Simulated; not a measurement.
Band offsets of InAs less GaSb at a (110) junction, both in the zinc blende type on the lattice of InP, plain interfaces, from a 4/14 superlattice relaxed at PBE. Every level ran on that geometry; hybrids on coarser meshes.

Levels used, each named beside its values: PBE (plane waves to 420 eV, PAW); HSE06 (plane waves to 420 eV, PAW); HSE06 with spin-orbit coupling (plane waves to 420 eV, PAW). Geometries and values that name no level are of the first. Values not marked SOC have no spin–orbit coupling. Its k-point mesh 7×5×1, Fermi–Dirac width 0.01 eV. HSE06 ran on meshes of its own (5×4×5, 4×3×1, 4×3×4); its edges and gaps are taken over the mesh and over extra points off it, mostly where PBE has its edges.

```csv
level,valence offset (eV),conduction offset (eV),alignment
HSE06,-0.46,-0.63,–
HSE06+SOC,-0.42,-0.48,type III
```

**Question.** Why is there no PBE row?

**Answer.** PBE closes the gap, or all but closes it, in a layer or in the superlattice, so band counts don't tell its edges and its line-up can't be trusted.
